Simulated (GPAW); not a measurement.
A self-consistent single point of Sb2Te3 (R-3m, 5 atoms in the cell) with GPAW.

Method of the run: PBE, GPAW PAW datasets PBE (gpaw-data 1.0.1) (plane waves; GPAW).

The change in words: lattice scaled by 0.98. Reference geometry:
```
CELL_PARAMETERS angstrom
      2.11516     1.22119    10.41134
     -2.11516     1.22119    10.41134
      0.00000    -2.44238    10.41134
ATOMIC_POSITIONS crystal
  Sb 0.60420 0.60420 0.60420
  Sb 0.39580 0.39580 0.39580
  Te 0.78254 0.78254 0.78254
  Te 0.21746 0.21746 0.21746
  Te 0.00000 0.00000 0.00000
```

Reference input (self-consistent single point, DFT PBE, plane waves, GPAW PAW datasets PBE (gpaw-data 1.0.1)): mode = pw; ecut = 600 eV; xc = PBE; kpts = 4 4 4; mesh shift (steps) = 0 0 0; occupations.name = methfessel-paxton; occupations.width = 0.05 eV; occupations.order = 0; nbands = -4; convergence.forces = 0.001 eV/Å; convergence.bands = -2; symmetry.symmorphic = false. This run's input differs from it in these lines:

```diff
@@ -5,9 +5,9 @@
 atoms = Atoms(['Sb', 'Sb', 'Te', 'Te', 'Te'],
-              cell=[[2.115161, 1.221189, 10.411342],
-                    [-2.115161, 1.221189, 10.411342],
-                    [0.000000, -2.442378, 10.411342]],
-              positions=[[-0.000000, 0.000000, 18.871599],
-                         [-0.000000, 0.000000, 12.362427],
-                         [0.000000, -0.000000, 24.441968],
-                         [0.000000, 0.000000, 6.792058],
+              cell=[[2.072858, 1.196765, 10.203115],
+                    [-2.072858, 1.196765, 10.203115],
+                    [0.000000, -2.393530, 10.203115]],
+              positions=[[-0.000000, -0.000000, 18.494166],
+                         [0.000000, -0.000000, 12.115179],
+                         [-0.000000, 0.000000, 23.953129],
+                         [-0.000000, 0.000000, 6.656216],
                          [0.000000, 0.000000, 0.000000]],
```

The program printed (abridged):

```
     iter     time        total  log10-change:
                         energy   eigst   dens  force
iter:   1 --:--:--   -18.532489   +0.75
iter:   2 --:--:--   -18.734419   -0.01  -1.43
iter:   3 --:--:--   -18.735728   -0.84  -1.47
iter:   4 --:--:--   -18.757870c  -1.40  -1.56
iter:   5 --:--:--   -18.756789c  -1.89  -1.84
iter:   6 --:--:--   -18.745207c  -2.49  -1.88
iter:   7 --:--:--   -18.730927   -2.56  -1.97
iter:   8 --:--:--   -18.730413c  -3.34  -2.58
iter:   9 --:--:--   -18.733046c  -2.66  -2.65
iter:  10 --:--:--   -18.731574c  -3.74  -2.51
iter:  11 --:--:--   -18.729080c  -3.67  -2.57
iter:  12 --:--:--   -18.728939c  -4.42  -3.04
   [... 3 lines left out ...]
iter:  16 --:--:--   -18.728923c  -4.84  -3.60
iter:  17 --:--:--   -18.728917c  -5.96  -3.68
iter:  18 --:--:--   -18.728950c  -4.93  -3.75
iter:  19 --:--:--   -18.728918c  -5.24  -3.57
iter:  20 --:--:--   -18.728918c  -6.28  -4.60c
iter:  21 --:--:--   -18.728918c  -7.27  -4.71c
iter:  22 --:--:--   -18.728918c  -7.70c -4.91c
iter:  23 --:--:--   -18.728918c  -8.25c -5.06c -3.27c
Converged after 23 iterations.

Dipole moment: (-0.000000, -0.000000, -0.000000) |e|*Ang

Energy contributions relative to reference atoms: (reference = -906935.166797)

Kinetic:        +46.962702
Potential:      -44.140632
External:        +0.000000
XC:             -22.310023
Entropy (-ST):   -0.000001
Local:           +0.759035
SIC:             +0.000000
--------------------------
Free energy:    -18.728919
Extrapolated:   -18.728918

Showing only first 2 kpts
 Kpt  Band  Eigenvalues  Occupancy
  0    22      5.68592    2.00000
  0    23      7.00548    1.99976
  0    24      7.26553    0.00024
  0    25      7.48729    0.00000

  1    22      5.37441    2.00000
  1    23      6.37436    2.00000
  1    24      8.25469    0.00000
  1    25      9.01644    0.00000

Fermi level: 7.13551

Gap: 0.260 eV
Transition (v -> c):
   [... lines left out ...]
Energy (eV): -18.728918

Forces in eV/Ang:
  0 Sb   -0.00000    0.00000    0.26329
  1 Sb   -0.00000    0.00000   -0.26329
  2 Te    0.00000   -0.00000    0.88120
  3 Te    0.00000    0.00000   -0.88120
  4 Te    0.00000   -0.00000    0.00000

Stress tensor:
    -0.044955     0.000000    -0.000000
    -0.000000    -0.044955    -0.000000
    -0.000000    -0.000000    -0.043294
Stress (GPa, Voigt): [-7.2027 -7.2027 -6.9364 -0.     -0.      0.    ]
```

The run converged in 23 iterations. GPAW prints stress with tension positive. Against the reference run the free energy goes up by 59.2 meV/atom, the pressure goes from 3.05 to 7.11 GPa, the largest force goes from 0.376 to 0.881 eV/Å and the gap on the mesh goes from 0.276 to 0.260 eV.

The starting cell comes from a database of computed structures (which also holds hypothetical and non-ambient phases and stackings), without a prior relaxation at this level. Its lattice was rescaled by a random factor within 2.5 % of one. For this run, on top of that: lattice scaled by 0.98. Spin-orbit coupling is off. With a pressure of about 7 GPa the cell is away from its equilibrium volume at this level.

Cost on one core of a shared machine: roughly 2 min.
